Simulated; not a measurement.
Step 2 of the relaxation of Ti vacancy + H interstitial + H interstitial in hcp Ti, charge 0: positions (Å) and forces (eV/Å). Computed with PBE, PAW (plane waves to 420 eV). 4×4×4 shifted k-points, no spin polarisation. The relaxation began from host sites. No random moves were made. With both H atoms off centre in the vacancy, the cell has no symmetry (P1). Other starts of this defect can end lower.

```
49
Lattice="8.8159 0.0000 0.0000 0.0000 10.1797 0.0000 0.0000 0.0000 9.3031" Properties=species:S:1:pos:R:3:forces:R:3 pbc="T T T"
Ti    -0.0303     3.3760     3.4576   -0.0511    0.0064    0.0570
Ti     1.4441     0.8236     3.4639   -0.0380   -0.0709    0.0623
Ti     1.4827     4.1973     1.1681   -0.0696    0.1673   -0.0308
Ti    -0.0031     1.6976     5.8137   -0.0175    0.0049   -0.0018
Ti     0.0029     3.3881     8.1391    0.0180    0.0190    0.0114
Ti     1.4768     0.8809     8.1624    0.0328    0.0383   -0.0614
Ti     1.4451     4.2262     5.8094   -0.0242    0.0108   -0.0171
Ti     0.0018     6.7753     1.1689   -0.0076   -0.0664    0.0083
Ti     0.0019     8.4726     3.5172   -0.0034    0.0502   -0.0759
Ti     1.4667     5.9084     3.4847   -0.0041    0.0574    0.0152
Ti     1.4253     9.3275     1.1469    0.1549   -0.0354    0.0550
Ti    -0.0025     6.7908     5.8104   -0.0076   -0.0334   -0.0119
Ti    -0.0020     8.4278     8.1332   -0.0230    0.1357    0.1112
Ti     1.4602     5.9185     8.1332    0.0030    0.0043   -0.0231
Ti     1.4657     9.3507     5.8246    0.0237    0.0219   -0.0002
Ti     2.9210     1.7414     1.1777    0.0706   -0.1166   -0.0485
Ti     2.9719     3.4284     3.4970   -0.1407   -0.0848   -0.0999
Ti     4.4031     0.8601     3.4691    0.0356   -0.0431    0.0288
Ti     4.4121     4.2372     1.1533   -0.0053    0.0218    0.0066
Ti     2.9245     1.6878     5.8045    0.0371   -0.0259    0.0017
Ti     2.9369     3.4023     8.1078   -0.0361   -0.0364    0.0458
Ti     4.4049     0.8632     8.1394   -0.0119    0.0234   -0.0346
Ti     4.4067     4.2430     5.8175   -0.0041    0.0900    0.0176
Ti     2.9296     6.7806     1.1638    0.0043   -0.0094    0.0080
Ti     2.9221     8.4964     3.4922   -0.0270    0.0013   -0.0117
Ti     4.4056     5.9506     3.5006    0.0254    0.0288   -0.0155
Ti     4.4083     9.3454     1.1685    0.0052    0.0330   -0.0078
Ti     2.9322     6.7904     5.8150   -0.0417    0.0012    0.0032
Ti     2.9290     8.4912     8.1500    0.0591   -0.0113    0.0142
Ti     4.4076     5.9609     8.1385    0.0156    0.0292    0.0169
Ti     4.4046     9.3319     5.8155    0.0008   -0.0466   -0.0037
Ti     5.8825     1.7666     1.1655   -0.0756   -0.1233   -0.0197
Ti     5.8757     3.4042     3.5214   -0.0027    0.0241   -0.0355
Ti     7.3500     0.8479     3.4851   -0.0183   -0.0387    0.0006
Ti     7.2943     4.1977     1.1543    0.0689    0.1300    0.0193
Ti     5.8885     1.6841     5.8066   -0.0453   -0.0525    0.0092
Ti     5.8846     3.3985     8.1111   -0.0310   -0.0127    0.0285
Ti     7.3450     0.8802     8.1712   -0.0343    0.0221   -0.0565
Ti     7.3667     4.2324     5.8211    0.0446    0.0280   -0.0241
Ti     5.8823     6.7886     1.1683   -0.0293    0.0399   -0.0135
Ti     5.8883     8.4943     3.4895    0.0088   -0.0118    0.0161
Ti     7.3436     5.9062     3.4892    0.0002    0.0055    0.0108
Ti     7.3897     9.3414     1.1585   -0.1660   -0.0272    0.0278
Ti     5.8828     6.7875     5.8175    0.0346    0.0046    0.0096
Ti     5.8885     8.4985     8.1485   -0.0424    0.0034   -0.0001
Ti     7.3490     5.9256     8.1417    0.0052    0.0157   -0.0023
Ti     7.3473     9.3547     5.8176   -0.0213    0.0129    0.0130
H      1.2168     2.4073     2.1762    0.2936    0.1246    0.1147
H     -0.0105     0.2863     0.1489    0.0369   -0.3095   -0.1173
```

The cell's energy here lies 0.31 eV above the relaxed end, reached after 8 steps.
